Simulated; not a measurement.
Starting geometry of a relaxation of a model of amorphous In₉Ga₉Zn₉O₃₉W, as a machine-learned potential (CHGNet) left it. It is a model cell: composition and starting density were chosen by hand, and all elements were melted together.

```
Ga9In9WZn9O39
1.0
    9.47546     0.00000     0.00000
    0.00000     9.47546     0.00000
    0.00000     0.00000     9.47546
In Ga Zn O W
9 9 9 39 1
Cartesian
  8.69593   3.73828   3.96019
  1.82822   3.56875   5.93748
  8.47502   0.72383   5.71097
  4.22309   0.95422   1.47161
  2.22215   5.66076   3.32754
  7.55361   6.73186   4.00229
  0.11820   1.04531   9.24111
  5.53963   6.99824   0.39644
  4.21008   2.71881   7.86764
  7.07345   0.89988   2.49512
  1.39029   9.16345   2.98203
  1.78703   2.99254   1.98985
  7.60503   3.76416   6.98450
  8.70217   8.02073   1.39430
  0.58758   7.47797   5.25341
  8.21264   7.51581   7.79327
  2.45917   0.26846   6.53335
  3.06754   6.65041   6.79663
  0.72296   5.48351   8.49109
  5.14933   1.60664   4.88710
  6.70124   0.75542   8.38392
  4.46309   7.89545   3.38603
  5.66166   8.31612   6.29893
  3.22299   4.94598   0.14869
  2.50519   8.30830   9.44065
  8.11173   3.83737   0.38169
  5.26289   4.92760   5.25150
  5.59331   7.01198   4.77996
  5.31648   4.84913   0.33073
  8.25252   7.72582   5.85654
  3.66255   8.35432   6.33504
  9.09138   8.44824   3.27082
  9.19858   7.09842   9.30015
  9.20964   2.91307   6.02731
  4.80026   1.02190   8.85816
  5.67034   3.74336   6.84648
  3.20645   5.25485   5.48572
  2.42694   7.73284   3.70358
  6.03674   2.22982   1.57097
  3.42856   6.69003   8.65942
  1.02041   8.89727   1.12480
  8.09490   1.68579   3.80435
  8.29789   5.04903   8.14901
  1.22014   6.72327   6.86570
  0.18832   5.95278   4.15639
  0.20894   2.67027   1.06437
  8.56502   9.46178   7.74703
  7.76478   2.47065   8.44876
  3.65624   3.12310   1.38641
  5.41281   0.29731   3.29975
  6.33322   0.71624   6.15726
  5.10261   3.30394   3.89349
  7.27757   4.37297   2.22941
  4.12005   8.27792   1.32829
  1.70941   4.96606   1.38472
  7.79435   0.20116   0.94261
  1.40402   3.59125   3.79578
  1.99549   0.45698   8.30017
  2.40288   1.22446   2.64841
  6.36550   7.72799   8.09660
  1.02958   9.41124   5.33072
  4.40443   5.52842   2.71870
  2.30842   3.97647   8.01178
  7.33265   4.78954   5.15302
  7.07925   7.13908   1.93072
  3.28302   1.91778   6.02280
  5.39392   3.98033   2.14127
```

Method: PBE, scalar-relativistic without spin-orbit coupling (plane waves to 420 eV, PAW). Sampling: the zone centre alone; Fermi-Dirac width 0.02 eV; no spin polarisation. The cell may change its shape at fixed volume.

Bonds are counted up to In-In 3.12 Å, In-Ga 2.90 Å, In-Zn 2.90 Å, In-O 2.60 Å, In-W 3.08 Å, Ga-Ga 2.68 Å, Ga-Zn 2.68 Å, Ga-O 2.36 Å, Ga-W 2.86 Å, Zn-Zn 2.68 Å, Zn-O 2.42 Å, Zn-W 2.86 Å, O-O 1.58 Å, O-W 2.51 Å, W-W 3.04 Å. Two cations that share two anions don't count as bonded, nor two that share one unless they lie closer than In-In 3.04 Å, In-Ga 2.82 Å, In-Zn 2.82 Å, In-W 3.00 Å, Ga-Ga 2.61 Å, Ga-Zn 2.61 Å, Ga-W 2.78 Å, Zn-Zn 2.61 Å, Zn-W 2.78 Å, W-W 2.95 Å.

What does the relaxation do?

The energy falls by 25 meV/atom in 38 steps, and the largest force component goes from 0.73 to 0.028 eV/Å. The calculation finished and met its thresholds. Stress components of up to 0.6 GPa stay. Mean coordination at one set of cut-offs (metal atoms count anions alone where O, N, F or Cl are present): In 5.56 to 5.33, Ga 4.33 to 4.78, Zn 4.33 to 4.33, O 3.44 to 3.49, W 6.00 to 6.00.

Which 12 atoms move most, and how (Å, apart from the cell's own change and a common shift)?


```
atom     dx     dy     dz
----  -----  -----  -----
Zn19  -0.55  -0.17   1.08
Zn26  -0.25  -0.60   0.02
O53   -0.23   0.34   0.47
O43   -0.21  -0.30   0.50
O39    0.40   0.41  -0.01
O44   -0.26   0.34  -0.24
Ga15  -0.22   0.20  -0.39
Zn22  -0.21  -0.38  -0.18
Ga16   0.37   0.09  -0.26
O63    0.28  -0.34   0.06
O48    0.10  -0.29  -0.23
O50    0.22   0.24  -0.09
```
